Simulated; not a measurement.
The starting structures come from a database of crystals and need not be the phases stable at ambient conditions.

 Where the default PAW files enter, the runs use the earlier of the program's two default sets.

Here is the system:

```
CELL_PARAMETERS angstrom
      5.81545     0.00000     0.00000
     -1.93848     5.48286     0.00000
      1.93848     2.74143     4.74829
ATOMIC_POSITIONS crystal
  Hf 0.12500 0.75000 0.12500
  Hf 0.25000 0.62500 0.62500
  Hf 0.37500 0.25000 0.37500
  Hf 0.75000 0.87500 0.87500
  Hf 0.87500 0.12500 0.25000
  Hf 0.62500 0.37500 0.75000
  N  0.50000 0.00000 0.63366
  N  0.00000 0.86634 0.50000
  N  0.13366 0.13366 0.86634
  N  0.86634 0.50000 0.00000
  N  0.00000 0.36634 0.50000
  N  0.50000 0.00000 0.13366
  N  0.36634 0.50000 0.00000
  N  0.63366 0.63366 0.36634
```

Space group of this cell: I-43d. The cell is taken as given; by r2SCAN its mean pressure is -2.1 GPa.

Calculation: r2SCAN (plane waves, PAW).

The current runs along the normal of the first two printed vectors; no spin-orbit coupling. Scaled by the factor s: both lengths across the current (ions clamped). Meshes 6×6×6 and 6×6 across the current in all rows.

```tsv
s	mean pressure (GPa)	slowest mid-gap decay constant κ (1/Å)
0.98	10.4	0.210
1.00	-2.1	0.201
1.02	-12.4	?
```

Q: Take the slope of the slowest mid-gap decay constant κ against ln s from the two given rows, extrapolate to s = 1.02, and say what the run there gives.

A: Slope = (0.210 − 0.201) / ln 0.98 = -0.445 1/Å. The line gives 0.201 + (-0.445) × ln 1.02 = 0.192 1/Å. The run gives 0.195 1/Å, 0.003 1/Å over the line, 32 % of the predicted step.
